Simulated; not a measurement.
Band offset of SrTiO3/BaTiO3 (001) on BaTiO3 by the potential line-up, from a (001) superlattice of 4 unit cells of SrTiO3 and 4 of BaTiO3 (both in the cubic perovskite type), in-plane lattice that of BaTiO3 strained by -2 %; the cell holds Sr4O24Ti8Ba4 (BaTiO3 held in this type, which need not be the stable form; untilted and non-polar, as the cell's symmetry holds it, where a distortion can lie lower). Offsets are the edge of BaTiO3 less that of SrTiO3.

Methods: PBE (plane waves to 420 eV, PAW); HSE06 (plane waves to 420 eV, PAW). Geometries and values that name no level are of the first. Scalar-relativistic, without spin–orbit coupling; the runs are not spin-polarised; PBE gaps are too small against experiment. Its k-point mesh 6×6×1, Fermi–Dirac width 0.01 eV. HSE06 ran on meshes of its own (5×5×5); its edges and gaps are taken over the mesh and over extra points off it, mostly where PBE has its edges.

| quantity (eV) | SrTiO3 | BaTiO3 |
|---|---|---|
| valence edge over the bulk's mean potential (HSE06) | 4.819 | 3.801 |
| conduction edge over the same (HSE06) | 8.092 | 6.971 |

In the superlattice the mean electrostatic potential energy in BaTiO3 lies +0.987 eV against that in SrTiO3 (PBE).

Task: Work out the offsets.

Result: Valence: 3.801 − (4.819) + (+0.987) = -0.03 eV. Conduction: 6.971 − (8.092) + (+0.987) = -0.13 eV.
